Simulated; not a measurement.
Input for Rh-slab alone, frozen as in the stack:

Input:
```yaml
crystal:
  lattice:
    - [5.431773502, 0.0, 0.0]
    - [-2.715886751, 4.70405384, 0.0]
    - [0.0, 0.0, 34.457]
  atoms:
    - { symbol: Rh, position: [0.336587671, 0.168293836, 0.537575535] }
    - { symbol: Rh, position: [0.333333333, 0.666666667, 0.544470229] }
    - { symbol: Rh, position: [0.831706164, 0.168293836, 0.537575535] }
    - { symbol: Rh, position: [0.831706164, 0.663412329, 0.537575535] }
    - { symbol: Rh, position: [0.501189338, 0.498810662, 0.604451398] }
    - { symbol: Rh, position: [0.501189338, 1.002378675, 0.604451398] }
    - { symbol: Rh, position: [-0.002378675, 0.498810662, 0.604451398] }
    - { symbol: Rh, position: [0.0, 1.0, 0.604050848] }
    - { symbol: Rh, position: [0.666666667, 0.333333333, 0.666976618] }
    - { symbol: Rh, position: [0.666666667, 0.833333333, 0.666629032] }
    - { symbol: Rh, position: [0.166666667, 0.333333333, 0.666629032] }
    - { symbol: Rh, position: [0.166666667, 0.833333333, 0.666629032] }
    - { symbol: Rh, position: [0.333333333, 0.166666667, 0.728988466] }
    - { symbol: Rh, position: [0.333333333, 0.666666667, 0.728759909] }
    - { symbol: Rh, position: [0.833333333, 0.166666667, 0.728988466] }
    - { symbol: Rh, position: [0.833333333, 0.666666667, 0.728988466] }
  symmetry: { detect: true }
basis:
  ecutwfc: 420
  ecutrho_ratio: 4
  xc_grid: 2
kpoints:
  mp_grid: { grid: [7, 7, 1] }
hamiltonian:
  xc: pbe
  dispersion: d3bj
  pseudopotentials: { kind: paw }
scf:
  n_extra_bands: 38
  occupations: { method: fermi_dirac, width: 0.05 }
output:
  forces: true
  eigenvalues: true
efield:
  axis: 3
  dipole_correction: true
```

Computed with PBE+D3(BJ) (plane waves to 420 eV, PAW). No spin–orbit coupling. Its k-point mesh 7×7×1, Fermi–Dirac width 0.05 eV. A dipole correction is on.

### Question
What does the end of the output print (band table and long remarks left out, numbers rounded to eight decimals)?

### Answer
```
SCF converged after 9 iterations
Free energy (F): -102447.071402 eV
Harris-Foulkes:  -102447.071402 eV  (|F-HF|=1.31e-7)
Internal energy: -102446.859273 eV  (E = F + TS)
E sigma→0 (E₀):  -102446.965338 eV
Entropy (-TS):   -0.212129 eV (-13.258 meV/atom)
Fermi energy:    1.729889 eV
Dipole field:    D = 0.001287 V/Å  (p = 0.006260 e·Å, saw-weighted, corrected)
Work function:   Φ+ = 5.1284 eV   Φ− = 5.1728 eV
Levels:          The Fermi level and band energies are counted from a zero that moves with the ramp; work functions are not
--- Per-component energies (eV) ---
  E_band       = -6895.021571
  E_kinetic    = 9153.106292
  E_local      = -878158.179306  (includes V_loc(G=0)·N_el)
  E_nonlocal   = 5685.781467
  E_hartree    = 432602.871640
  E_xc         = -3536.442070
  E_vxc        = -4437.640567  (∫ρ·V_xc dr)
  E_paw        = -57394.463945  (= ΣΔE_a)
  E_vpaw       = -4343.828750  (= ΣTr[D̂ρ^β])
  E_aug_tail   = 0.013782  (compensation charges beyond the density's cutoff)
  E_efield     = 0.000004  (sawtooth field / dipole correction)
  E_vefield    = -0.018591  (∫n·V_field dr)
  E_ewald      = 389207.993878
  E_disp       = -7.541013  (pairwise vdW)
  E_smearing   = -0.212129  (= −TS)
  E_closure    = 0.000000  (closes the sum)
  Σ components = -102447.071402   (vs F -102447.071402, Δ=0.00e0)
--- Forces (eV/Å), atoms counted from 1 ---
  atom   1  Rh    -0.14473775    -0.08356438     1.03433404
  atom   2  Rh    0.00000000    0.00000000    -1.08678287
  atom   3  Rh     0.14473775    -0.08356438     1.03433404
  atom   4  Rh     0.00000000     0.16712876     1.03433404
  atom   5  Rh     0.00317758    -0.00183458    -0.30299828
  atom   6  Rh    0.00000000     0.00366916    -0.30299828
  atom   7  Rh    -0.00317758    -0.00183458    -0.30299828
  atom   8  Rh    0.00000000     0.00000000    -0.65421743
  atom   9  Rh    0.00000000    0.00000000    -0.13278471
  atom  10  Rh     0.05311323     0.03066494    -0.19352726
  atom  11  Rh    0.00000000    -0.06132988    -0.19352726
  atom  12  Rh    -0.05311323     0.03066494    -0.19352726
  atom  13  Rh    -0.03729248    -0.02153083     0.05599835
  atom  14  Rh     0.00000000     0.00000000     0.09236488
  atom  15  Rh     0.03729248    -0.02153083     0.05599835
  atom  16  Rh     0.00000000     0.04306165     0.05599835
  max |Σ_I F_I| component: 4.16e-7 eV/Å
```

Cost: very roughly 2.1 core-minutes.
